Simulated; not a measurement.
The reference is ZrO2 (space group Pca2_1, No. 29; a = 5.2566 Å, b = 5.0501 Å, c = 5.0704 Å).

Computed with PBEsol, no spin-orbit coupling.

It is then changed as follows: a hydrostatic pressure of 10 GPa.

Problem. What does the calculation give for the mean gap deformation potential ΔEg/Δln V after the change?

Solution. The mean gap deformation potential ΔEg/Δln V amounts to -2.5 eV.

Problem. What is the electron mass at the conduction band minimum under this pressure?

Solution. The electron mass comes out as 2.8 mₑ along a, 1.2 mₑ along b, 0.70 mₑ along c (at Y). Among the k-points sampled, the conduction band minimum lies at (0.2, 0.4, 0.4) without pressure and at Y under it, and the valence band maximum moves from Γ to a point between Γ and Y. The mean gap deformation potential therefore compares gaps between different band edges, and isn't that of one fixed pair of states.

Load acts through the strain it causes; cell and atoms are relaxed under it. Effective masses come from finite differences of ±0.01 Å⁻¹. Stability against distortions was not tested. Competing high-pressure phases were not computed. This is not the structure that ZrO2 has at room temperature and ambient pressure.
